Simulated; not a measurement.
System: HfS3 (P2₁/m, No. 11, 8 atoms in the cell). Method: HSE06 (PAW).

Settings: plane-wave cutoff 460 eV, 4×6×4 k mesh (along the axes of the cell as run), Fermi–Dirac smearing 0.01 eV, scalar-relativistic PAW data made under PBE.

Cell (relaxed with PBEsol):

HfS3 is taken in the monoclinic space group P2₁/m (No. 11), Pearson symbol mP8. Lattice parameters: a = 5.039 Å, b = 3.567 Å, c = 9.082 Å, α = γ = 90.00°, β = 97.14°. Hf on 2e has 8 S at 2.574–2.674 Å. S1 on 2e is surrounded by 1 S at 2.092 Å and 2 Hf at 2.578 Å (trigonal pyramidal). S2 on 2e is coordinated by 4 Hf at 2.574–2.674 Å. S3 on 2e has 1 S at 2.092 Å and 2 Hf at 2.579 Å (trigonal pyramidal). (Neighbours: up to the widest gap in distance over summed covalent radii, below 1.35, at either atom; cation-cation and far metal-metal contacts left out.)

What does this level give for the band gap, smallest direct gap on the k points sampled and direct gap at Γ?


- band gap = 1.88 eV
- smallest direct gap on the k points sampled = 2.01 eV
- direct gap at Γ = 2.04 eV

Note: cell and atoms aren't relaxed at this level (largest force component 0.39 eV/Å, pressure 2.4 GPa); the cell has widely spaced layers and the level no dispersion term, so their spacing and the moduli can rest on weak binding.

Spin–orbit coupling is not included.

Computed values are for the static lattice.
